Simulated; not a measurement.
ZnTe under load (space group R3m), PBEsol with spin-orbit coupling, rigid bands. Condition of this run: uniaxial stress along [111] of -1 GPa (compression positive) (the target of the relaxation). Band gap 0.89 eV, N_c = 5.62e17 cm⁻³ and N_v = 6.43e18 cm⁻³ at 300 K, conductivity masses of 0.0850 mₑ (electrons) and 0.386 mₑ (holes). Take k_BT = 0.02585 eV.

Problem. A film of it is 8 nm thick. Estimate the confinement energies in an infinite well.

Solution. ħ²π²/(2m t²) = 0.376 eV·nm²/(m/mₑ × t²) gives 69.1 meV for electrons and 15.2 meV for holes, so the gap would widen to about 0.97 eV. Finite barriers and nonparabolic bands lower this, and with several valleys or bands the heaviest mass along the normal sets the lowest level, not this average.

Problem. What thermal injection velocity √(2k_BT/πm) limits a ballistic channel?

Solution. 1.85e7 cm/s for electrons and 8.66e6 cm/s for holes, a ratio of √(m_h/m_e) = 2.13, for dilute carriers.

Problem. Find the intrinsic carrier density and the intrinsic Fermi level.

Solution. n_i = √(N_c N_v) exp(−E_g/2k_BT) = 1.90e18 × exp(−17.21) = 6.4e10 cm⁻³. The level lies (k_BT/2) ln(N_v/N_c) = 32 meV from mid-gap (positive towards the conduction band). Each 0.1 eV added to the gap lowers n_i by a factor of 6.9.

Rigid bands with the computed gap, which PBEsol puts far below the measured one, so the real n_i is lower by many orders of magnitude; masses take one relaxation time for all states.
